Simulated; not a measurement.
A bare TiN wire along [100], square section, 8 atoms a period, stretched and compressed along its axis from its relaxed period of 4.008 Å, atoms relaxed at each length.

These are PBE (plane waves to 420 eV, PAW) values and carry that method's errors. Mesh 1×1×16. No spin polarisation, so a magnetic state wasn't tested. One-dimensional cell, images about 11 Å apart. An idealised model, cut from the bulk lattice. It keeps the symmetry and period of its start, so it need not be a minimum against all distortions. Buckling under compression is shut out by symmetry and the short period. Energies are free energies at a Fermi–Dirac width of 0.05 eV, from the unstrained cell.

```
strain (%)  energy (meV a period)  axial force (nN)
----------  ---------------------  ----------------
-3.0                         +181             -5.18
-1.5                          +42             -2.33
0.0                             0             +0.02
+1.5                          +39             +1.99
+3.0                         +146             +3.69
+6.0                         +533             +6.46
```

The slope of the force at zero strain is 140 nN.
